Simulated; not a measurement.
Troubleshooting the program: a failed run on Bi (P-1, 2 atoms in the cell). The aim is a self-consistent single point with DFT, PBE, plane waves, PAW files.

The input file:

Input:
```yaml
# Bi
crystal:
  lattice:
    - [4.16582000, -2.27500000, 0.00000000]
    - [4.16582000, 2.27500000, 0.00000000]
    - [2.92341700, 0.00000000, 3.73942700]
  atoms:
    - { symbol: Bi, position: [0.23705700, 0.22913900, 0.23544800] }
    - { symbol: Bi, position: [0.76294300, 0.77086100, 0.76455200] }
kpoints:
  mp_grid: { grid: [7, 7, 7], shift: [1, 1, 1] }
hamiltonian:
  xc: pbe
  pseudopotentials: { paw: { folder: ./paw }, kind: paw }
scf:
  occupations: { method: fermi_dirac, width: 0.1 }
output:
  forces: true
  eigenvalues: true
  stress: true
```

Output (repeated stretches shortened):

```
Error: invalid value for `kpoints.mp_grid.shift`: each number counts steps of the mesh from Γ, half a step is 0.5 and a whole step moves no point: type 0.5 for a flag of 1, and leave whole steps out of any other number: each must be finite and in (-1, 1); got [1, 1, 1]
```

Problem. From the messages shown, name the fault and mend the input.

Solution. The fault is a mesh shift typed as a flag of 1. The shift is counted in steps of the mesh here, so half a step is 0.5; the flag 1 belongs to another code's convention. To fix it, type 0.5 for half a step, or no shift. The program stopped before any SCF iteration.

The sound input it was made from differs as follows (other fixes are possible):
```diff
-  mp_grid: { grid: [7, 7, 7], shift: [1, 1, 1] }
+  mp_grid: { grid: [7, 7, 7] }
```

With that input, the run converged in 8 iterations: free energy E − TS (on the zero of these files) -24798.4774 eV; pressure 1.64 GPa; largest force (vector length) 0.198 eV/Å (DFT, PBE, plane waves, PAW files).

On the sound input: the starting cell has typed, rounded lattice constants, without a prior relaxation at this level. Its atoms were displaced at random from the sites of space group no. 166. The program's pressure includes its estimate of the finite-basis (Pulay) stress.
